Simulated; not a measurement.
ZnS under load (space group I-4m2), r2SCAN with spin-orbit coupling, rigid bands. Condition of this run: biaxial stress xx = yy = 2 GPa (compression positive) (the target of the relaxation). Band gap 2.70 eV, N_c = 2.27e18 cm⁻³ and N_v = 2.59e19 cm⁻³ at 300 K, conductivity masses along x (a = (0.00, 2.64, 2.76) Å; b = (2.64, 0.00, 2.76) Å; c = (2.64, 2.64, 0.00) Å) of 0.208 mₑ (electrons) and 0.651 mₑ (holes). Take k_BT = 0.02585 eV.

Task: A film of it is 3 nm thick, with its normal along the direction named. Estimate the confinement energies in an infinite well.

Result: ħ²π²/(2m t²) = 0.376 eV·nm²/(m/mₑ × t²) gives 201 meV for electrons and 64.2 meV for holes, so the gap would widen to about 2.97 eV. Finite barriers and nonparabolic bands lower this, and with several valleys or bands the heaviest mass along the normal sets the lowest level, not this average.

Task: Find the intrinsic carrier density and the intrinsic Fermi level.

Result: n_i = √(N_c N_v) exp(−E_g/2k_BT) = 7.67e18 × exp(−52.22) = 1.6e-4 cm⁻³. The level lies (k_BT/2) ln(N_v/N_c) = 31 meV from mid-gap (positive towards the conduction band). Each 0.1 eV added to the gap lowers n_i by a factor of 6.9.

Task: What thermal injection velocity √(2k_BT/πm) limits a ballistic channel along the direction named?

Result: 1.18e7 cm/s for electrons and 6.67e6 cm/s for holes, a ratio of √(m_h/m_e) = 1.77, for dilute carriers.

Rigid bands with the computed gap; masses take one relaxation time for all states.
